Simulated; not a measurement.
A structure of silicene on silicene (facing atoms over hollows or bridges; silicene a predicted or substrate-bound sheet, here free) off equilibrium:

```xyz
4
Lattice="3.8471 0.0000 0.0000 -1.9235 3.3317 0.0000 0.0000 0.0000 22.4300" Properties=species:S:1:pos:R:3 pbc="T T T"
Si     0.0000     2.2211     9.0000
Si     1.9235     1.1106     9.4400
Si    -0.6412     1.1106    12.9900
Si     1.2824     2.2211    13.4300
```

Level of theory: PBE+D3(BJ) (plane waves to 420 eV, PAW). No spin–orbit coupling. Its k-point mesh 12×12×1, Fermi–Dirac width 0.05 eV. A dipole correction is on.

Task: What forces act on the atoms (eV/Å, in the order given)?

Result: 
```csv
atom,Fx,Fy,Fz
Si1,-0.026,-0.006,-0.067
Si2,0.003,0.006,0.300
Si3,-0.003,0.006,-0.300
Si4,0.026,-0.006,0.067
```
